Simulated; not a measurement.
These are PBE (plane waves to 420 eV, PAW) values and carry that method's errors.

Planar average of the electrostatic potential across the slab, in eV from the Fermi level, for O on the (100) surface of silicon (2x1 dimers with OH on every atom; a constructed slab, bottom: dihydride, held), one in a cell of 60 Å², started at the site 'bridge H-H (span 3.9 Å)':

```csv
z (Å),V (eV)
5.33,4.84
5.63,4.84
5.93,4.84
6.22,4.84
6.52,4.84
6.81,4.83
7.11,4.83
7.41,4.83
7.70,4.83
8.00,4.81
8.30,4.77
8.59,4.66
8.89,4.36
9.19,3.62
9.48,1.27
9.78,-0.71
10.07,-1.44
10.37,-3.93
10.67,-5.26
10.96,-4.55
11.26,-3.18
11.56,-3.96
11.85,-5.47
12.15,-5.51
12.44,-4.05
12.74,-3.25
13.04,-4.68
13.33,-5.72
13.63,-5.03
13.93,-3.43
14.22,-3.65
14.52,-5.24
14.81,-5.64
15.11,-4.40
15.41,-3.22
15.70,-4.23
16.00,-5.45
16.30,-5.09
16.59,-3.53
16.89,-3.06
17.19,-4.46
17.48,-5.31
17.78,-4.54
18.07,-3.21
18.37,-3.80
18.67,-5.26
18.96,-5.37
19.26,-3.89
19.56,-2.75
19.85,-3.91
20.15,-4.83
20.44,-3.65
20.74,-0.52
21.04,1.92
21.33,0.75
21.63,-0.81
21.93,0.30
22.22,4.34
22.52,6.59
22.81,7.14
23.11,7.32
23.41,7.38
23.70,7.41
24.00,7.41
24.30,7.42
24.59,7.42
24.89,7.42
25.19,7.42
25.48,7.42
25.78,7.42
26.07,7.42
26.37,7.42
```

Slab: 49 atoms, 12.6 Å thick at the start with caps and adatoms under the adsorbate (thin: gaps and levels are the slab's own); k 3x3x1, smearing 0.01 eV, dipole-corrected; 24 atoms held, the rest relaxed; symmetry of the start imposed; spin-polarised, ending with about 0.7 μB a cell, a value that depends on the mesh; orders that need a larger cell were not tried, no spin-orbit, no U, no dispersion correction. The slab shows no gap over 0.04 eV on its mesh. At the end no host atom lies within bonding distance. In PBE it is, or lies within 0.03 eV of, the lowest of the starts that converged.

The surface cell has an area of 59.84 Å². What dipole along the normal does the step between the two vacuum levels imply?

the top vacuum level lies 2.59 eV above the bottom one; p = −ε₀ A ΔV (ε₀ = 0.005526 e/(V·Å)) gives -0.85 e·Å a cell.
